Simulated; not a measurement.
Start from ZrO2 in the fluorite structure (space group Fm-3m, No. 225; a = 5.1159 Å). Axes: x, y, z lie along the cube axes.

(Cell as relaxed with PBE.)

Levels (PAW): PBE (420 eV, scalar-relativistic without spin-orbit coupling); r2SCAN (500 eV, no spin-orbit coupling).

Each level relaxes its own structure.

```csv
base,PBE,r2SCAN
volume per atom,11.16 Å³,10.98 Å³
lattice parameter a,5.116 Å,5.089 Å
band gap,3.32 eV,3.89 eV
```

Now apply this change: tensor shear ε_xy = +1.75 % (engineering shear γ = 0.0350), atoms relaxed at fixed cell.

```tsv
quantity	PBE	r2SCAN
energy relative to the base (free energy F)	+2.6 meV/atom	[?]
stress (xx, yy, zz, yz, xz, xy; compression positive)	(0.19, 0.19, 0.12, 0.00, 0.00, -2.17) GPa	[?]
valley order (the lowest conduction-band minima on the path, energy above the VBM, named in the base's zone)	Γ 3.32 eV; a point along [110], about 0.9 Å⁻¹ from Γ 3.64 eV; X along [001] 3.75 eV; X along [100] 3.75 eV	[?]
```

**Question.** Predict the r2SCAN column.

**Answer.** 
- energy relative to the base (free energy F), r2SCAN: +3.0 meV/atom
- stress (xx, yy, zz, yz, xz, xy; compression positive), r2SCAN: (0.21, 0.21, 0.14, 0.00, 0.00, -2.48) GPa
- valley order (the lowest conduction-band minima on the path, energy above the VBM, named in the base's zone), r2SCAN: Γ 3.88 eV; a point along [110], about 0.9 Å⁻¹ from Γ 4.17 eV; X along [001] 4.29 eV; X along [100] 4.30 eV

PBE's energy relative to the base lies 0.3 meV/atom below r2SCAN's; both order the valleys alike. Neither level is exact; r2SCAN is the comparison here, not a measurement.

The cells carry an imposed strain or load. No phonon test of stability was made. This is not the structure that ZrO2 has at room temperature and ambient pressure.
